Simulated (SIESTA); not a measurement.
SIESTA run on a WS₂ monolayer with vacuum along z (P3m1, 3 atoms in the cell): self-consistent single point.

Method: LDA PW92, numerical atomic orbitals TZP, PseudoDojo LDA standard norm-conserving potentials (rewritten from UPF to PSML) in SIESTA 5.4.2.

The change in words: 1 x 1 x 1 supercell, one S atom moved by 0.02 angstrom along z; ElectronicTemperature: 10 K → 580.23 K. Reference geometry:
```
WS2
1.0
    3.16760     0.00000     0.00000
   -1.58380     2.74322     0.00000
    0.00000     0.00000    16.86583
W S
1 2
Direct
  0.00000   0.00000   0.00000
  0.33333   0.66667   0.90800
  0.33333   0.66667   0.09200
```

Reference input (self-consistent single point, DFT, LDA PW92, numerical atomic orbitals TZP, PseudoDojo LDA standard norm-conserving potentials (rewritten from UPF to PSML)): XC.functional = LDA; XC.authors = PW92; potentials = PseudoDojo LDA standard; PAO.BasisSize = TZP; PAO.EnergyShift = 0.01 Ry; MeshCutoff = 400 Ry; kgrid.MonkhorstPack = 9 9 2; OccupationFunction = FD; ElectronicTemperature = 10 K; MaxSCFIterations = 150; SCF.Mixer.Method = Broyden; SCF.Mixer.Weight = 0.25. This run's input differs from it in these lines:

```diff
@@ -19,3 +19,3 @@
      0.000000000    0.000000000    0.000000000  1
-     0.333333000    0.666667000    0.908000000  2
+     0.333333000    0.666667000    0.909186000  2
      0.333333000    0.666667000    0.092000000  2
@@ -34,3 +34,3 @@
 OccupationFunction           FD
-ElectronicTemperature        10 K
+ElectronicTemperature        580.23 K
```

The program printed (abridged):

```
        iscf     Eharris(eV)        E_KS(eV)     FreeEng(eV)     dDmax    Ef(eV) dHmax(eV)
   scf:    1    -2644.394073    -2661.681736    -2661.681736  1.799984 -2.078964 20.028239
   scf:    2    -2665.443280    -2668.099987    -2668.099987  0.281259 -4.615505  4.452585
   scf:    3    -2668.912091    -2668.752719    -2668.752719  0.096293 -4.030924  1.192795
   scf:    4    -2668.854653    -2668.818323    -2668.818323  0.036193 -4.062348  0.431579
   scf:    5    -2668.835836    -2668.829750    -2668.829750  0.014279 -4.059443  0.168098
   [... 2 lines left out ...]
   scf:    8    -2668.832478    -2668.832643    -2668.832643  0.001534 -4.080182  0.060990
   scf:    9    -2668.832713    -2668.832716    -2668.832716  0.000645 -4.084078  0.007736
   scf:   10    -2668.832718    -2668.832717    -2668.832717  0.000138 -4.083179  0.000823
   scf:   11    -2668.832718    -2668.832718    -2668.832718  0.000022 -4.081695  0.000356
SCF Convergence by DM+H criterion
max |DM_out - DM_in|         :     0.0000222150
max |H_out - H_in|      (eV) :     0.0003563323
SCF cycle converged after 11 iterations

Using DM_out to compute the final energy and forces

siesta: E_KS(eV) =            -2668.8327

siesta: E_KS - E_eggbox =     -2668.8327

siesta: Atomic forces (eV/Ang):
     1   -0.000035    0.000021    0.339727
     2    0.000018   -0.000011   -0.390958
     3    0.000018   -0.000010    0.046196
   Tot    0.000000   -0.000000   -0.005035
   Max    0.390958
   Res    0.173332    sqrt( Sum f_i^2 / 3N )
   Max    0.390958    constrained

Stress tensor Voigt[x,y,z,yz,xz,xy] (kbar):       15.63       15.63       -7.31       -0.00        0.00        0.00
(Free)E + p*V (eV/cell)    -2669.5628
Target enthalpy (eV/cell)    -2668.8327

   [... lines left out ...]
siesta: FreeEng =     -2668.832718
   [... lines left out ...]
siesta:     0.009754    0.000000    0.000000
siesta:     0.000000    0.009755   -0.000000
siesta:     0.000000   -0.000000   -0.004565

siesta: Cell volume =        146.554623 Ang**3

siesta: Pressure (static):
siesta:                Solid            Molecule  Units
siesta:          -0.00005425          0.00009178  Ry/Bohr**3
siesta:          -0.00498132          0.00842673  eV/Ang**3
siesta:          -7.98095589         13.50110548  kBar
```

The run converged in 11 iterations. Against the reference run the free energy rises by 1.3 meV/atom, the pressure (averaged over the cell with its vacuum, so not a bulk pressure) goes from -1.22 to -0.80 GPa, the largest force goes from 0.002 to 0.391 eV/Å and the gap on the mesh goes from 1.740 to 1.660 eV.

The starting cell comes from a database of computed structures (which also holds hypothetical and non-ambient phases and stackings), without a prior relaxation at this level. Its lattice was rescaled by up to half a per cent. For this run, on top of that: 1 x 1 x 1 supercell, one S atom moved by 0.02 angstrom along z. Spin-orbit coupling is off. Values carry the incompleteness of an atom-centred basis.
